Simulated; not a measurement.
# Effective masses and thermopower of Mg₂Si under load (space group Fm-3m)

```
CELL_PARAMETERS angstrom
      0.00000     3.09159     3.09159
      3.09159     0.00000     3.09159
      3.09159     3.09159     0.00000
ATOMIC_POSITIONS crystal
  Mg 0.25000 0.25000 0.25000
  Mg 0.75000 0.75000 0.75000
  Si 0.00000 0.00000 0.00000
```

The numbers are results of r2SCAN with spin-orbit coupling, rigid bands (plane waves, PAW), not measurements. Condition of this run: hydrostatic pressure 5 GPa (the target of the relaxation). Cell: cell and atoms relaxed with r2SCAN, then loaded as said.

band gap: 0.35 eV
electron conductivity mass (300 K, dilute): 0.27 mₑ
hole conductivity mass (300 K, dilute): 0.42 mₑ
effective density of states N_c (300 K): 1.2e19 cm⁻³
effective density of states N_v (300 K): 5.2e19 cm⁻³
density-of-states mass, electrons: 0.61 mₑ
density-of-states mass, holes: 1.63 mₑ
Seebeck coefficient, n-type 1e19 cm⁻³, 300 K: -231 μV/K
Seebeck coefficient, p-type 1e19 cm⁻³, 300 K: 373 μV/K
best p-type power factor at 300 K for τ = 10 fs (best axis; densities from 1e16 to 1e21 cm⁻³ tried, whether or not they can be reached): 23 μW/(cm·K²) at 1e20 cm⁻³

Rigid bands; masses and Seebeck coefficients take one relaxation time τ for all states and one kind of carrier; polarons and phonon drag are left out.
